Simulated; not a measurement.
Results of BLYP (plane waves, PAW) for cubic perovskite BaZrO3.

Run with plane-wave cutoff 520 eV, 8×8×8 k mesh, Fermi–Dirac smearing 0.01 eV, scalar-relativistic PAW data made under PBE.

Response to compression and expansion:

```tsv
V (Å³/atom)	P (GPa)	direct gap at Γ (eV)	smallest gap on the k mesh (eV)
14.641	9.99	3.537	3.347
14.952	6.28	3.507	3.294
15.264	2.96	3.474	3.240
15.575	-0.02	3.439	3.187
15.887	-2.69	3.401	3.133
16.198	-5.09	3.362	3.080
16.510	-7.24	3.320	3.027
```

The fundamental gap (3.19 eV at the equilibrium volume, with added k points) lies elsewhere than Γ–Γ.

Measured, for comparison: band gap 5.3 eV (temperature not stated, no zero-point or thermal correction, first of three measured values (5.3, 4.86, 4.8); as tabulated in Lindman et al. (2015), arXiv:1503.06612).

Spin–orbit coupling is not included.
